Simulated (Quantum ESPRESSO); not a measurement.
Density of states of PbSO3 (P2_1/m, 10 atoms in the cell).

```
PbSO3
1.0
    4.52527     0.00000     0.00000
    0.00000     5.35700     0.00000
   -1.79929     0.00000     6.17710
Pb S O
2 2 6
Direct
  0.64580   0.25000   0.28060
  0.35420   0.75000   0.71940
  0.08570   0.75000   0.17560
  0.91430   0.25000   0.82440
  0.74080   0.75000   0.14090
  0.25920   0.25000   0.85910
  0.19960   0.52700   0.32690
  0.80040   0.02700   0.67310
  0.80040   0.47300   0.67310
  0.19960   0.97300   0.32690
```

Level of theory: PBEsol, GBRV 1.5 ultrasoft (PBESOL) pseudopotentials (plane waves; Quantum ESPRESSO).

SCF settings: ecutwfc = 40 Ry; ecutrho = 200 Ry; occupations = smearing; smearing = cold; degauss = 0.0099958 Ry; potentials = {Pb: pb_pbesol_v1.uspp.F.UPF, S: s_pbesol_v1.4.uspp.F.UPF, O: o_pbesol_v1.2.uspp.F.UPF}; K_POINTS = automatic 4 3 3 0 0 0; conv_thr = 1e-10 Ry; mixing_beta = 0.4. Keys of the DOS step: nscf.calculation = nscf; nscf.verbosity = high; nscf.occupations = tetrahedra_opt; nscf.nbnd = 49; nscf.startingwfc = random; nscf.diago_thr_init = 1e-06; nscf.diagonalization = cg; nscf.K_POINTS = automatic 8 6 6 0 0 0; dos.x.fildos = dos.dat; dos.x.Emin = -15 eV; dos.x.Emax = 30 eV; dos.x.DeltaE = 0.1 eV.

The starting cell comes from a database of published, mostly measured structures (it also holds non-ambient and calculated ones), without a prior relaxation at this level. Its lattice was rescaled by a random factor within 2.5 % of one. Spin-orbit coupling is off.

Total DOS (both spins), as means of the tabulated values in each energy bin; the zero is the program's Fermi level or highest filled level, and the curve is cut to this window:

(E (eV), states/eV/cell): (-7.75, 8.06); (-7.25, 5.87); (-6.75, 2.34); (-6.25, 0.34); (-5.75, 2.96); (-5.25, 6.04); (-4.75, 6.37); (-4.25, 3.28); (-3.75, 8.44); (-3.25, 8.60); (-2.75, 5.34); (-2.25, 5.71); (-1.75, 1.86); (-1.25, 0.00); (-0.75, 0.00); (-0.25, 0.00); (0.25, 0.00); (0.75, 0.00); (1.25, 0.00); (1.75, 0.33); (2.25, 5.22); (2.75, 5.22); (3.25, 6.94); (3.75, 7.14); (4.25, 4.57); (4.75, 1.86)

The gap on the 8 6 6 mesh of the DOS step is 3.26 eV.
